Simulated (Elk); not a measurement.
```
Pd
1.0
    2.71483     0.00000     0.00000
   -2.71483     2.71483     0.00000
    0.00000     0.00000    21.87600
Pd
4
Cartesian
  0.00000   0.00000   9.95870
  1.35741   1.35741   8.00001
  0.00000   0.00000  13.87599
  1.35741   1.35741  11.91730
```

Computed with PBE, all-electron FP-LAPW, Elk's shipped species files, APW+lo basis with extra local orbitals (Elk).

The set-up and first iterations of an Elk log for a (001) slab of Pd (cut from a parent of space group no. 225; 4 atoms in the cell):

```
│ Elk code version 10.2.4 │

All units are atomic (Hartree, Bohr, etc.)

│ Ground-state run starting from atomic densities │

Lattice vectors :
   5.130279506       0.000000000       0.000000000
  -5.130279506       5.130279506       0.000000000
   0.000000000       0.000000000       41.33964870

Unit cell volume      :    1088.049955
Brillouin zone volume :   0.2279768610

Muffin-tin inner radius fraction :   0.1000000000E-01

Nuclei treated as point charges

Species :    1 (Pd)
 parameters loaded from : Pd.in
 name : palladium
 nuclear charge    :   -46.00000000
 electronic charge :    46.00000000
 atomic mass :    193991.7925
 muffin-tin radius :    2.418000000
 number of radial points in muffin-tin :    497
 atomic positions (lattice), magnetic fields (Cartesian) :
   1 :   0.00000000  0.25000000  0.45523400    0.00000000  0.00000000  0.00000000
   2 :   0.00000000 -0.25000000  0.36569800    0.00000000  0.00000000  0.00000000
   [... lines left out ...]
Maximum |G+k| for APW functions       :    3.308519438
Maximum (1/2)|G+k|²                   :    5.473150434
Maximum |G| for potential and density :    16.00000000
 potential will be trimmed for |G| > 2 gkmax
Constant for pseudocharge density :   10
Radial integration step length :    4

G-vector grid sizes :     27    40   216
Number of G-vectors :    75179

Maximum angular momentum used for
 APW functions                      :    8
 outer part of muffin-tin           :    6
 inner part of muffin-tin           :    3

Total nuclear charge    :   -184.0000000
Total core charge       :    112.0000000
Total valence charge    :    72.00000000
Total excess charge     :    0.000000000
Total electronic charge :    184.0000000

Effective Wigner radius, rₛ :    1.121796639

Number of empty states         :   16
Total number of valence states :   52
Total number of core states    :  112

Conduction state local-orbitals added automatically
Total number of local-orbitals :  332

Exchange-correlation functional :     20     0     0
 Perdew-Burke-Ernzerhof, Phys. Rev. Lett. 77, 3865 (1996)
 gradient requirement :    1
 generalised gradient approximation (GGA)

Smearing type :    3
 Fermi-Dirac
Smearing width :   0.1837470000E-02
Effective electronic temperature (K) :    580.2271348

Mixing type :    3
 Broyden mixing, J. Phys. A: Math. Gen. 17, L317 (1984)

Kohn-Sham potential initialised from atomic data
│ Self-consistent loop started │
│ Loop number : 1 │
 total energy                :     -20102.0048671
│ Loop number : 2 │
 total energy                :     -20110.1904491
RMS change in Kohn-Sham potential (target) :   0.3593174052     (  0.1000000000E-05)
Absolute change in total energy (target)   :    8.185581973     (  0.1000000000E-03)
│ Loop number : 3 │
 total energy                :     -20093.5336322
RMS change in Kohn-Sham potential (target) :   0.4418803765     (  0.1000000000E-05)
Absolute change in total energy (target)   :    14.61042142     (  0.1000000000E-03)
│ Loop number : 4 │
 total energy                :     -20127.0570752
RMS change in Kohn-Sham potential (target) :   0.2822341814     (  0.1000000000E-05)
Absolute change in total energy (target)   :    29.87083768     (  0.1000000000E-03)
│ Loop number : 5 │
 total energy                :     -20151.5338510
RMS change in Kohn-Sham potential (target) :   0.1809755362     (  0.1000000000E-05)
Absolute change in total energy (target)   :    31.94448513     (  0.1000000000E-03)
│ Loop number : 6 │
 total energy                :     -20155.4669843
RMS change in Kohn-Sham potential (target) :   0.1576494076     (  0.1000000000E-05)
Absolute change in total energy (target)   :    11.91925464     (  0.1000000000E-03)
│ Loop number : 7 │
 total energy                :     -20205.5275123
RMS change in Kohn-Sham potential (target) :   0.8553030414E-01 (  0.1000000000E-05)
   [... lines left out ...]
```

Problem. Will this run converge, and how will it end?

Solution. The run ended unconverged after 100 iterations. It gives no final result for the task that was set. The log goes on:

```
 total energy                :     -20186.5175283
RMS change in Kohn-Sham potential (target) :   0.9864977324E-01 (  0.1000000000E-05)
   [... lines left out ...]
RMS change in Kohn-Sham potential (target) :   0.6476054187E-01 (  0.1000000000E-05)
Absolute change in total energy (target)   :    13.30512150     (  0.1000000000E-03)
│ Loop number : 98 │
 total energy                :     -20188.2794304
RMS change in Kohn-Sham potential (target) :   0.1269653204E-01 (  0.1000000000E-05)
Absolute change in total energy (target)   :    17.13034644     (  0.1000000000E-03)
│ Loop number : 99 │
 total energy                :     -20187.7715978
RMS change in Kohn-Sham potential (target) :   0.1722722205E-01 (  0.1000000000E-05)
Absolute change in total energy (target)   :    4.790419158     (  0.1000000000E-03)
│ Loop number : 100 │
Reached self-consistent loops maximum

Energies :
 Fermi                       :     0.160757891214E-01
 total energy                :     -20188.1014567

Density of states at Fermi energy :    264.3287550
 (states/Hartree/unit cell)

Estimated indirect band gap :   0.7586558691E-03
 from k-point      9 to k-point     25
Estimated direct band gap   :   0.1265703889E-02
 at k-point     19

Charges :
 core                        :    112.0000000
 valence                     :    72.00000000
 interstitial                :    5.604785726
 muffin-tins (core leakage)
  species :    1 (Pd)
   atom    1                 :    44.63449925     (  0.2266360610E-07)
   atom    2                 :    44.56310789     (  0.2312334146E-07)
   atom    3                 :    44.56310789     (  0.2312334146E-07)
   atom    4                 :    44.63449925     (  0.2266360610E-07)
 total in muffin-tins        :    178.3952143
 total calculated charge     :    184.0368448
 total charge                :    184.0000000
 error                       :   0.3684477723E-01

│ Self-consistent loop stopped │
```

The starting cell comes from a database of computed structures (which also holds hypothetical and non-ambient phases and stackings), without a prior relaxation at this level. The slab is cut from that crystal, and its faces are unrelaxed. Its lattice was rescaled in the plane by a random factor within 2.5 % of one. Values depend on the basis (sphere radii, cutoffs, local orbitals), which need not be converged.

The run was DFT, PBE, all-electron FP-LAPW, Elk's shipped species files, APW+lo basis with extra local orbitals. Main settings of its input:

- xctype = 20
- rgkmax = 8
- swidth = 0.00183747 Ha
- ngridk = 11 11 1
- gmaxvr = 16 1/bohr
- nxlo = 2
- lorbcnd = true
- rmtscf = 0.93
- lmaxi = 3
- maxscl = 100
